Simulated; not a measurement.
Start of a relaxation of TaSe2 on TiS2 (TiS2 octahedral (1T); TaSe2 trigonal-prismatic (1H); facing atoms over hollows or bridges; layers strained to one cell):

```yaml
crystal:
  lattice:
    - [3.37198, 0.00000, 0.00000]
    - [-1.68599, 2.92022, 0.00000]
    - [0.00000, 0.00000, 27.32000]
  atoms:
    - { symbol: S, position: [0.66667, 0.33333, 0.32943] }
    - { symbol: Ti, position: [0.00000, 0.00000, 0.38177] }
    - { symbol: S, position: [0.33333, 0.66667, 0.43411] }
    - { symbol: Se, position: [0.00000, 0.00000, 0.54758] }
    - { symbol: Ta, position: [0.33333, 0.66667, 0.60908] }
    - { symbol: Se, position: [0.00000, 0.00000, 0.67057] }
```

All values below come from PBE (plane waves to 420 eV, PAW). Spin–orbit coupling is left out; the runs are not spin-polarised. Its k-point mesh 15×15×1, Fermi–Dirac width 0.05 eV. A dipole correction is on.

Without a dispersion term the force test is met over a range of spacings. Held fixed: the whole cell; free forces relaxed under 0.012 eV/Å.

### Question
What does it relax into, and how much energy is released?

### Answer
The energy falls by 0.043 eV, and the end has space group P3m1, which the start had and the run cannot lower; the largest move of an atom within the cell is 0.393 Å (Se6).

```yaml
crystal:
  lattice:
    - [3.37198, 0.00000, 0.00000]
    - [-1.68599, 2.92022, 0.00000]
    - [0.00000, 0.00000, 27.32000]
  atoms:
    - { symbol: S, position: [0.66667, 0.33333, 0.31589] }
    - { symbol: Ti, position: [0.00000, 0.00000, 0.36842] }
    - { symbol: S, position: [0.33333, 0.66667, 0.42114] }
    - { symbol: Se, position: [0.00000, 0.00000, 0.55981] }
    - { symbol: Ta, position: [0.33333, 0.66667, 0.62231] }
    - { symbol: Se, position: [0.00000, 0.00000, 0.68496] }
```
